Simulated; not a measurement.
Faces of TiAl3 in 1x1 cells, as slabs relaxed from ideal cuts; for each face the lowest of the symmetric, stoichiometric cuts and spin starts that were computed. The slabs keep the symmetry of their cuts; real faces may buckle, or reconstruct in larger cells. No spin-orbit coupling, no Hubbard U.

All values below come from PBE (plane waves to 420 eV, PAW).

```
face   cell area (Å²)  outermost plane spacing of the ideal cut (Å)  γ unrelaxed (J/m²)  γ relaxed (J/m²)  work function, top face (eV)
-----  --------------  --------------------------------------------  ------------------  ----------------  ----------------------------
(100)           33.15                                          1.92                1.81              1.80                             ?
(102)           44.43                                          1.43                2.01              1.93                             ?
(112)           27.72                                          2.30                1.57              1.51                             ?
```

Q: Fill in the missing entries.

A: 
- (100), work function, top face (eV): 4.34
- (102), work function, top face (eV): 3.96
- (112), work function, top face (eV): 4.14
